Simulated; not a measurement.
# ZnSnP2, pressure series

Consider ZnSnP2 in the chalcopyrite structure (space group I-42d, No. 122).

```xyz
8
Lattice="-2.8512 2.8512 5.7178 2.8512 -2.8512 5.7178 2.8512 2.8512 -5.7178" Properties=species:S:1:pos:R:3 pbc="T T T"
Zn     0.0000     2.8512     2.8589
Zn     0.0000     0.0000     0.0000
Sn     2.8512     0.0000     2.8589
Sn     0.0000     0.0000     5.7178
P      1.4256     1.2988    -1.4294
P      1.4256     1.5524     4.2883
P      1.5524    -1.4256     7.1472
P      1.2988     4.2768     1.4294
```

Cell and atoms are relaxed at each pressure.

Levels (PAW): PBE (420 eV, no SOC); r2SCAN (500 eV, spin-orbit coupling left out).

The base cell above is that of PBE; each level relaxes its own structures.

```
case              lattice parameter a, PBE  lattice parameter a, r2SCAN
----------------  ------------------------  ---------------------------
pressure −2 GPa                    5.767 Å                      5.707 Å
pressure −1 GPa                    5.734 Å                      5.678 Å
pressure 1.8 GPa                   5.652 Å                      5.606 Å
pressure 4.2 GPa                   5.594 Å                      5.554 Å
pressure 9 GPa                     5.498 Å                      5.466 Å
pressure 18 GPa                    5.359 Å                      5.338 Å
pressure 30 GPa                    5.222 Å                      5.209 Å
pressure 45 GPa                    5.089 Å                      5.084 Å
pressure 60 GPa                    4.971 Å                      4.979 Å
```

The two levels differ by at most about 0.061 Å. They put the cases in the same order.

Load acts through the strain it causes; cell and atoms are relaxed under it. No phonon test of stability was made. No other phases were tried under pressure.
